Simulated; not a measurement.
Consider a (001) superlattice of 6 layers of MgSe and 6 of ScAs (both in the rock salt type), in-plane lattice that of BaO; the cell holds Mg6Se6Sc6As6.

Calculation: PBE (plane waves to 420 eV, PAW). Scalar-relativistic, without spin–orbit coupling. Its k-point mesh 9×9×1, Fermi–Dirac width 0.05 eV.

Problem. Predict its period and gap.

Solution. period: 32.87 Å
in-plane lattice vector: 3.941 Å
strain of bulk MgSe held on this lattice, in plane and along the normal: +1.20 %, then -0.70 %
strain of bulk ScAs held on this lattice, in plane and along the normal: +1.64 %, then -0.57 %
PBE gap of the superlattice by band count: none or nearly none, so that it is metallic at this level
